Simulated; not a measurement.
Take Re in the hcp (Mg type) structure (space group P6_3/mmc, No. 194; a = 2.776 Å, c = 4.481 Å; relaxed with 0.1 eV smearing) as the base. Axes: x lies along a and z along c of the hexagonal cell.

The values are results of PBE, PAW, 420 eV (without spin-orbit coupling), not measurements.

Strains are applied to the cell and any free atomic positions relax; under biaxial strain the out-of-plane vector relaxes too.

One change was made to it. Results:

```tsv
quantity	base	after
pressure (mean of the normal stresses, compression positive)	0.0 GPa	17.5 GPa
```

Which of these changes matches the shifts?
(A) biaxial strain −3.00 %, plane normal [001], relaxed out of plane
(B) biaxial strain −1.50 %, plane normal [001], relaxed out of plane
(C) biaxial strain −2.00 %, plane normal [001], relaxed out of plane
(D) biaxial strain −0.50 %, plane normal [001], relaxed out of plane

A, biaxial strain −3.00 %, plane normal [001], relaxed out of plane. For comparison, the pressure in the other runs: biaxial strain −0.50 %, plane normal [001], relaxed out of plane gives 2.5 GPa; biaxial strain −2.00 %, plane normal [001], relaxed out of plane gives 11.0 GPa; biaxial strain −1.50 %, plane normal [001], relaxed out of plane gives 8.0 GPa.

Whether these cells are dynamically stable was not tested. All final runs are without spin polarisation.
